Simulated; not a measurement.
**Relaxation of the atoms of a (001) slab of CuGaSe2 (cut from a parent of space group no. 122; 16 atoms in the cell) at several settings**

```
CuGaSe2
1.0
    5.47648     0.00000     0.00000
    0.00000     5.47648     0.00000
    0.00000     0.00000    21.64250
Ga Cu Se
4 4 8
Cartesian
  2.73824   2.73824  15.64251
  2.73824   0.00000   7.37750
  0.00000   0.00000  10.13250
  0.00000   2.73824  12.88750
  0.00000   0.00000  15.64251
  0.00000   2.73824   7.37750
  2.73824   2.73824  10.13250
  2.73824   0.00000  12.88750
  4.10736   4.10736   5.99999
  1.36912   4.10736   8.75500
  1.36912   1.36912   5.99999
  4.10736   1.36912   8.75500
  1.36912   1.36912  11.51000
  4.10736   1.36912  14.26500
  4.10736   4.10736  11.51000
  1.36912   4.10736  14.26500
```

Base: PBE, PAW files. Its settings: kpoints.mp_grid.grid = 3 3 1; hamiltonian.xc = pbe; hamiltonian.pseudopotentials = {kind: paw} (the program's default PAW files); scf.occupations.method = methfessel_paxton; scf.occupations.width = 0.1 eV.

Each line gives the change from the base single point and the result:

- atoms moved at random; relax: default → atoms; relax.f_tol: default → 0.03 eV/Å: pressure averaged over the cell with its vacuum 0.49 GPa; largest force (vector length) 0.035 eV/Å; relaxation steps 18; free energy against the base single point -159.9 meV/atom.
- relax: default → atoms: pressure averaged over the cell with its vacuum 0.59 GPa; largest force (vector length) 0.003 eV/Å; relaxation steps 12; free energy against the base single point -139.7 meV/atom. This run kept the symmetry of the cut (P2), and so ended in a higher structure than the two runs from atoms moved at random, which had no symmetry.
- atoms moved at random; relax: default → atoms; relax.f_tol: default → 0.005 eV/Å: pressure averaged over the cell with its vacuum 0.50 GPa; largest force (vector length) 0.004 eV/Å; relaxation steps 23; free energy against the base single point -160.0 meV/atom.

The starting cell has typed, rounded lattice constants, without a prior relaxation at this level. The slab is cut from that crystal, and its faces are unrelaxed in the base run. Its lattice was rescaled in the plane by a random factor within 2.5 % of one. Spin polarisation is off. The two faces of this cut differ, and no dipole correction was used. In the base run, forces exceed 1 eV/Å. The base run has no gap, and for that this mesh is coarse (it stands for a supercell whose shortest in-plane vector is 16 Å), so the energies against it are rough. The relaxed slabs have a gap of about 0.8 eV on this mesh.

Keys are those of the program.
